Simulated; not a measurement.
## By hand: formation energy of FeC16 (C2/m) from the elements

Consider the formation energy of FeC16 (C2/m) from the elements. Reaction: Fe (bcc) + 16 C (graphite) → FeC16 (C2/m). A negative value means that the right-hand side lies lower. The value is per atom of the solid.

FeC16 (C2/m), 17 atoms in the cell; this is a structure built by hand that this text hasn't matched to a measured one; spin state with PBE: no moments. Conventional cell: a = 8.583 Å, b = 4.955 Å, c = 6.824 Å, α = γ = 90.00°, β = 102.03°.

Fe (bcc, Im-3m), 1 atom in the cell; spin state with PBE: net moment 2.1 μB a cell.

Setting: static, neutral cells (PAW) whose structures rest at the PBE+D3(BJ) level. The program runs with its default PAW set. Other levels take these structures, unless marked own geometry. The lattices are those relaxed with PBE+D3(BJ), so at other levels the solids can be strained, which adds to the spread. Larger cells are relaxed on a coarser mesh till forces fall under 0.03 eV/Å, which some starts already meet. A dispersion term (D3(BJ), or D4 for r2SCAN) was computed beside these levels and is taken off wherever the name lacks it. No search over spin orders was made beyond those shown. The state moves with the level: Fe (bcc) has a net moment of 2.6 μB with r2SCAN and 2.1 μB with PBE. The state moves with the level: Fe (bcc) has a net moment of 2.6 μB with r2SCAN+D4 (own geometry) and 2.1 μB with PBE.

Total energies of the cells in eV, at zero smearing width. They compare only within one column; the weights balance every element.

```csv
cell,atoms,weight,r2SCAN,r2SCAN+D4 (own geometry)
FeC16 (C2/m),17,+1,-8509.62799,-8510.87948
Fe (bcc),1,−1,-4485.86525,-4486.00893
C (graphite),4,−4,-1006.66207,-1006.97076
```

r2SCAN: (-8509.62799) − (-4485.86525) − 4 × (-1006.66207) = 2.886 eV; dividing by 17 atoms gives 0.17 eV/atom.

r2SCAN+D4 (own geometry): (-8510.87948) − (-4486.00893) − 4 × (-1006.97076) = 3.012 eV; dividing by 17 atoms gives 0.18 eV/atom.

What follows from the r2SCAN value: A formula unit of FeC16 has 17 atoms, so it forms with 0.1697 × 17 = 2.885 eV, or 278.4 kJ/mol at 96.485 kJ/mol per eV.
